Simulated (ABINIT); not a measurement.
```yaml
crystal:
  lattice:
    - [4.12163, 0.00000, 0.00000]
    - [0.00000, 4.12163, 0.00000]
    - [0.00000, 0.00000, 4.12163]
  atoms:
    - { symbol: Ag, position: [0.50000, 0.50000, 0.50000] }
    - { symbol: Au, position: [0.50000, 0.00000, 0.00000] }
    - { symbol: Au, position: [0.00000, 0.50000, 0.00000] }
    - { symbol: Au, position: [0.00000, 0.00000, 0.50000] }
```

Level of theory: LDA (PW92), norm-conserving pseudopotentials (PseudoDojo nc-sr-04 LDA standard) (plane waves; ABINIT).

The set-up and first iterations of an ABINIT log for AgAu3 (Pm-3m, 4 atoms in the cell):

```
 DATASET    1 : space group Pm -3 m (#221); Bravais cP (primitive cubic)

 DATASET    2 : space group Pm -3 m (#221); Bravais cP (primitive cubic)

 -outvars: echo values of preprocessed input variables --------
            acell      1.8897261329E+00  1.8897261329E+00  1.8897261329E+00 Bohr
             ecut      4.29967107E+01 Hartree
           enunit           2
           getden1          0
           getden2          1
             iscf1          7
             iscf2         -2
              ixc       -1012
           jdtset        1    2
           kptopt1          1
           kptopt2         -5
         kptrlatt        6    0    0      0    6    0      0    0    6
          kptrlen1     4.67325115E+01
          kptrlen2     3.00000000E+01
            natom           4
            nband1         48
            nband2         52
           nbdbuf1          0
           nbdbuf2          2
           ndtset           2
   [... lines left out ...]
            typat      1  2  2  2
             xred      5.0000000000E-01  5.0000000000E-01  5.0000000000E-01
                       5.0000000000E-01  0.0000000000E+00  0.0000000000E+00
                       0.0000000000E+00  5.0000000000E-01  0.0000000000E+00
                       0.0000000000E+00  0.0000000000E+00  5.0000000000E-01
            znucl       47.00000   79.00000

== DATASET  1 ==================================================================

 Real(R)+Recip(G) space primitive vectors, cartesian coordinates (Bohr,Bohr^-1):
 R(1)=  7.7887519  0.0000000  0.0000000  G(1)=  0.1283903  0.0000000  0.0000000
 R(2)=  0.0000000  7.7887519  0.0000000  G(2)=  0.0000000  0.1283903  0.0000000
 R(3)=  0.0000000  0.0000000  7.7887519  G(3)=  0.0000000  0.0000000  0.1283903
 Unit cell volume ucvol=  4.7250196E+02 bohr^3
 Angles (23,13,12)=  9.00000000E+01  9.00000000E+01  9.00000000E+01 degrees

 getcut: wavevector=  0.0000  0.0000  0.0000  ngfft=  48  48  48
         ecut(hartree)=     42.997   => boxcut(ratio)=   2.08781

12 -1012 2 -1 1484                            pspcod,pspxc,lmax,lloc,mmax
     nproj     2     2     2     0

12 -1012 3 -1 1324                            pspcod,pspxc,lmax,lloc,mmax
     nproj     2     2     2     1

   9.46304106E+03                                ecore*ucvol(ha*bohr**3)

_setup2: Arith. and geom. avg. npw (full set) are    6362.782    6362.761
--- !BeginCycle
solver: {iscf: 7, nstep: 100, nline: 4, wfoptalg: 0, }
tolerances: {tolvrs: 1.00E-11, }
...

     iter   Etot(hartree)      deltaE(h)  residm     vres2
 ETOT  1  -597.21049836827    -5.972E+02 1.717E-01 2.593E+02
 ETOT  2  -597.59872248121    -3.882E-01 1.113E-02 1.894E+02
 ETOT  3  -597.65081223891    -5.209E-02 1.161E-02 2.708E-01
 ETOT  4  -597.65089792833    -8.569E-05 8.186E-04 5.957E-02
 ETOT  5  -597.65090607085    -8.143E-06 1.274E-03 1.128E-02
```

The second dataset computes bands along a k-path at the fixed density of the first, to tolwfr = 1e-12 in at most 100 steps.

Problem. Will this run converge, and how will it end?

Solution. The self-consistent ground state converges in 10 steps, so its energy and stress are usable. The band stage then uses up its 100 steps with a largest residual of 5.894E-10, above the 1e-12 asked for. It still prints bands, but they miss the strict threshold that was set. The log goes on:

```
 ETOT  6  -597.65090790873    -1.838E-06 4.674E-04 4.788E-05
 ETOT  7  -597.65090791705    -8.319E-09 6.755E-04 2.881E-07
 ETOT  8  -597.65090791706    -2.842E-12 1.908E-04 5.633E-09
 ETOT  9  -597.65090791707    -1.751E-11 2.400E-04 2.089E-11
 ETOT 10  -597.65090791706     1.751E-11 6.132E-05 1.354E-12
 At SCF step   10       vres2   =  1.35E-12 < tolvrs=  1.00E-11 =>converged.

 Cartesian components of stress tensor (hartree/bohr^3)
  sigma(1 1)=  3.39074388E-04  sigma(3 2)=  0.00000000E+00
  sigma(2 2)=  3.39074388E-04  sigma(3 1)=  0.00000000E+00
  sigma(3 3)=  3.39074388E-04  sigma(2 1)=  0.00000000E+00

 ----iterations are completed or convergence reached----

 reduced coordinates (array xred) for    4 atoms
       0.500000000000      0.500000000000      0.500000000000
       0.500000000000      0.000000000000      0.000000000000
       0.000000000000      0.500000000000      0.000000000000
       0.000000000000      0.000000000000      0.500000000000
 cartesian forces (eV/Angstrom) at end:
    1     -0.00000000000000    -0.00000000000000    -0.00000000000000
    2     -0.00000000000000    -0.00000000000000    -0.00000000000000
    3     -0.00000000000000    -0.00000000000000    -0.00000000000000
   [... lines left out ...]
 Fermi (or HOMO) energy (hartree) =   0.42401   Average Vxc (hartree)=  -0.50061
 Fermi (or HOMO) energy (eV) =  11.53782   Average Vxc (eV)= -13.62240
total_energy        : -5.97650907917056E+02
-Cartesian components of stress tensor (GPa)         [Pressure= -9.9759E+00 GPa]
 Unit cell volume ucvol=  4.7250196E+02 bohr^3
   [... lines left out ...]

 scprqt:  WARNING -
  nstep=  100 was not enough non-SCF iterations to converge;
  maximum residual=  5.894E-10 exceeds tolwfr=  1.000E-12

 ----iterations are completed or convergence reached----

 reduced coordinates (array xred) for    4 atoms
       0.500000000000      0.500000000000      0.500000000000
       0.500000000000      0.000000000000      0.000000000000
       0.000000000000      0.500000000000      0.000000000000
       0.000000000000      0.000000000000      0.500000000000

 Calculation completed.
```

The starting cell comes from a database of computed structures (which also holds hypothetical and non-ambient phases and stackings), without a prior relaxation at this level.

The run was DFT, LDA (PW92), plane waves, norm-conserving pseudopotentials (PseudoDojo nc-sr-04 LDA standard). Main settings of its input:

- pseudos: [Ag.upf, Au.upf]
- ecut: 1170 eV
- occopt: 3
- tsmear: 0.00367493 Ha
- ngkpt: 6 6 6
- nshiftk: 1
- shiftk: 0 0 0
- potentials: PseudoDojo nc-sr-04 LDA standard
- nband: 48
- kptopt: 1
- nstep: 100
- tolvrs1: 1e-11
